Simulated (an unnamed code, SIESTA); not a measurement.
# MgCd3 (P-6m2, 4 atoms in the cell) computed with different codes at matched settings

Self-consistent single point.

```yaml
crystal:
  lattice:
    - [3.13458, 0.00000, 0.00000]
    - [-1.56729, 2.71463, 0.00000]
    - [0.00000, 0.00000, 10.03841]
  atoms:
    - { symbol: Mg, position: [0.00000, 0.00000, 0.50000] }
    - { symbol: Cd, position: [0.00000, 0.00000, 0.00000] }
    - { symbol: Cd, position: [0.66667, 0.33333, 0.74779] }
    - { symbol: Cd, position: [0.66667, 0.33333, 0.25221] }
```

Shared settings, as the unnamed code writes them: kpoints.mp_grid.grid = 10 10 3; magnetization.spin_orbit = true; scf.occupations.method = gaussian; scf.occupations.width = 0.05 eV. Potentials and cutoffs stand in the table.

| code | model | pressure (GPa) | largest force (eV/Å) | cutoff |
|---|---|---|---|---|
| SIESTA | GGA PBEsol with spin-orbit coupling, numerical atomic orbitals TZP, PseudoDojo PBEsol fully relativistic norm-conserving potentials (rewritten from UPF to PSML) | – | 0.283 | grid 300 Ry |
| unnamed code | PBEsol with spin-orbit coupling, PAW files made with PBE | -0.95 | 0.021 | default |

A dash marks a value that a program does not give, or that is left out as unsure.

The spread over the programs that give each value: largest force within 0.262 eV/Å.

SIESTA uses small atom-centred bases, whose incompleteness enters pressures, forces and empty levels differently from a plane-wave cutoff.

The cell is a hypothetical layered ordering from a database of computed structures, not the known ordered phase of MgCd3 (Ni3Sn type), and was not relaxed at this level beforehand.

Left out of this page: FLEUR (not drawn, or without a comparable value).

Keys are those of the unnamed code.
